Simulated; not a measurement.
**Report: zincblende InP (F-43m), uniaxial stress along [110]**

Cell and atoms are relaxed with PBEsol to each stress (compression positive); bands and masses by PBEsol with spin-orbit coupling, rigid bands (plane waves, PAW). Strains are changes of length against the unloaded cell.

InP is modelled in the cubic space group F-43m (No. 216), the zinc blende structure, Pearson symbol cF8. Cell: a = 5.878 Å, b = 5.878 Å, c = 5.878 Å, α = 90.00°, β = 90.00°, γ = 90.00°. In on 4a is surrounded by 4 P at 2.545 Å (tetrahedral). P on 4d is surrounded by 4 In at 2.545 Å (tetrahedral). (Neighbours: up to the widest gap in distance over summed covalent radii, below 1.35, at either atom; cation-cation and far metal-metal contacts left out.)
(The calculation used a cell of 2 atoms; values per cell refer to that cell.)

```tsv
stress (GPa)	strain [110] (%)	strain [1−10] (%)	strain [00−1] (%)	gap (eV)	mean mₑ*
-2.00	2.37	-0.03	-1.32	0.420	0.052
-1.00	1.16	-0.02	-0.64	0.484	0.054
0	0	0	0	0.542	0.056
1.00	-1.12	0.02	0.60	0.525	0.058
2.00	-2.19	0.05	1.17	0.489	0.060
```

[110] is the direction of the load. Masses are conductivity masses at 300 K in electron masses, harmonic means over x, y and z.

Question: From the two loads next to zero, find the Young modulus and the ratio of transverse to axial strain, taking [1−10].

Answer: Between -1.00 and 1.00 GPa the strain along [110] changes by -2.28 % and that along [1−10] by 0.04 %. The modulus is 2.00/0.0228 = 88 GPa and the ratio of the strains 0.02 (PBEsol, atoms relaxed).

Question: How fast does the gap move on either side of zero load?

Answer: Under tension, (0.484 − 0.542) eV over -1.00 GPa = 58 meV/GPa, or about -5.0 eV per unit strain; under compression, (0.489 − 0.542) eV over 2.00 GPa = -27 meV/GPa, or about 2.4 eV per unit strain. The two slopes part by 85 meV/GPa; gaps are resolved to about 0.01 eV, which allows 15 meV/GPa, so they differ, even in sign: the gap has a turning point near zero load.

Masses are those of dilute carriers in rigid bands with one relaxation time, without polarons. Third decimals of gaps are kept for the arithmetic. Every relaxation keeps the zincblende phase (space group Imm2 under this load), so a transition, a distortion that breaks the symmetry or fracture can't show.
